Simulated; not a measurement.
## Monolayer 1H WSe2 under +6 % biaxial strain

All values below come from PBE (plane waves to 420 eV, PAW).

Model: 3-atom slab, 12x12x1 mesh, Fermi-Dirac 0.025 eV, dipole correction, all atoms relaxed; start symmetry kept, larger cells not searched; no spin, no spin-orbit, no U.

The gap of the slab on its k-mesh is 0.68 eV, the highest filled level below the top vacuum level comes out as 5.10 eV and the energy released by relaxation is 0.069 eV. The cost is about 50 core-seconds (a rough figure).
